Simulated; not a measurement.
CsPbBr3, response to strain

The reference is CsPbBr₃ in the cubic perovskite structure (space group Pm-3m, No. 221; a = 6.003 Å). Axes: x, y, z lie along the cube axes.

Strains are applied to the cell and any free atomic positions relax; under biaxial strain the out-of-plane vector relaxes too; under stress the whole cell relaxes.

The values are results of PBE (plane waves to 420 eV, PAW, no spin-orbit coupling), not measurements.

Notes on the quantities. energy relative to the base: free energy F.

| variant | energy relative to the base | gap character | band gap | space group | volume per atom |
|---|---|---|---|---|---|
| base | 0 meV/atom | – | 1.78 eV | Pm-3m (No. 221) | 43.26 Å³ |
| biaxial strain +2.31 %, plane normal [111], relaxed out of plane | +2.8 meV/atom | direct at T | 1.74 eV | R-3m (No. 166) | 43.98 Å³ |
| uniaxial strain ε_yy = −1.07 % | +0.7 meV/atom | direct at A | 1.72 eV | P4/mmm (No. 123) | 42.80 Å³ |
| uniaxial strain ε_zz = +5.95 % | +16 meV/atom | direct at A | 1.73 eV | P4/mmm (No. 123) | 45.83 Å³ |
| tensor shear ε_xy = +1.06 % | +0.3 meV/atom | direct at T | 1.75 eV | Cmmm (No. 65) | 43.26 Å³ |
| tensor shear ε_xy = +1.85 % | +0.8 meV/atom | direct at T | 1.73 eV | Cmmm (No. 65) | 43.25 Å³ |
| uniaxial stress, 1 GPa tension along x | +4.1 meV/atom | direct at A | 1.72 eV | P4/mmm (No. 123) | 44.19 Å³ |
| tensor shear ε_yz = −2.76 % | +1.8 meV/atom | direct at T | 1.71 eV | Cmmm (No. 65) | 43.23 Å³ |

Spin-orbit coupling, missing from the scalar runs, can matter with Pb. Stability under load was not tested beyond the relaxation. Many cubic perovskites are stable only at high temperature; tilts and polar distortions were not tested. This is not the structure that CsPbBr3 has at room temperature and ambient pressure. Labels are those of the standard path for the cell's own space group.

The program is a quantum-chemistry and plane-wave code.
